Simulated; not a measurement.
MgB2: response to strain

The reference is MgB2 (space group P6/mmm, No. 191; a = 3.075 Å, c = 3.525 Å; relaxed with 0.1 eV smearing).

Strains are applied to the cell and any free atomic positions relax.

Level of theory: PBE, scalar-relativistic without spin-orbit coupling.

Notes on the quantities. energy relative to the base: free energy F.

| isotropic strain (%) | energy relative to the base (meV/atom) |
|---|---|
| -5.37 | 136.9 |
| -1.45 | ? |
| 0 | 0.0 |
| 1.84 | 13.2 |
| 4.79 | 83.2 |

Task: Fit ΔE = Aε² + Bε³ (ε in %) to the rows shown and predict the withheld row.

Result: Least squares on the printed values gives A = 4.15 and B = -0.11 meV/atom (largest residual 0.2 meV/atom); this predicts 9.1 meV/atom, and the run gives 9.0 meV/atom, in agreement.

No phonon test of stability was made. The final runs are not spin-polarised.
